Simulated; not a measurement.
Start from MoSe2 in the 2H-MoS2 type structure (space group P6_3/mmc, No. 194; a = 3.305 Å, c = 13.096 Å; layered, stacked along the Cartesian z axis). Axes: x lies along a and z along c of the hexagonal cell.

Method: r2SCAN+rVV10, no spin-orbit coupling.

It is then changed as follows: every lattice vector is shortened by 2.91 %, atoms relaxed at fixed cell.

Task: Predict the stress tensor and what it implies for the stiffness.

Result: Stress of the strained cell less that of the base (GPa, compression positive):
```
   8.39    0.00    0.00
   0.00    8.39    0.00
   0.00    0.00    3.22
```

Then B = −ΔP/(ΔV/V₀) with ΔV/V₀ = -0.0848 gives secant stiffness values (nonlinear terms included at this strain): B (at held cell shape, above the free-shape value) ≈ 79 GPa.

As a check, the harmonic strain energy −½ V₀ Δσ:ε is 38 meV/atom; the computed energy rise is 33 meV/atom.

Whether these cells are dynamically stable was not tested.
